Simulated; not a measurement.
PBE against r2SCAN: SrTiO3, strain tensor (xx, yy, zz, yz, xz, xy) = (+0.36, +0.71, +0.48, +0.11, −0.01, +1.24) %

The reference is SrTiO$_{3}$ in the cubic perovskite structure (space group Pm-3m, No. 221; a = 3.936 Å). Axes: x, y, z lie along the cube axes.

(Cell as relaxed with PBE.)

Levels (PAW, earlier PAW set): PBE (420 eV, no spin-orbit coupling); r2SCAN (500 eV, no spin-orbit coupling).

Each level relaxes its own structure.

```csv
base,PBE,r2SCAN
volume per atom,12.20 Å³,11.93 Å³
lattice parameter a,3.936 Å,3.908 Å
band gap,1.85 eV,2.27 eV
```

The change: strain tensor (xx, yy, zz, yz, xz, xy) = (+0.36, +0.71, +0.48, +0.11, −0.01, +1.24) %, atoms relaxed at fixed cell.

```tsv
quantity	PBE	r2SCAN
pressure (mean of the normal stresses, compression positive)	-2.49 GPa	___
shift of the gap caused by the change	-0.09 eV	___
band gap	1.76 eV	___
```

Q: Given the PBE results, estimate those of r2SCAN.

A: 
- pressure (mean of the normal stresses, compression positive), r2SCAN: -2.78 GPa
- shift of the gap caused by the change, r2SCAN: -0.10 eV
- band gap, r2SCAN: 2.17 eV

PBE's pressure lies 0.29 GPa above r2SCAN's; PBE's band gap lies 0.41 eV below r2SCAN's. Neither level is exact; r2SCAN is the comparison here, not a measurement.

No phonon test of stability was made. All final runs are without spin polarisation. Many cubic perovskites are stable only at high temperature; tilts and polar distortions were not tested.
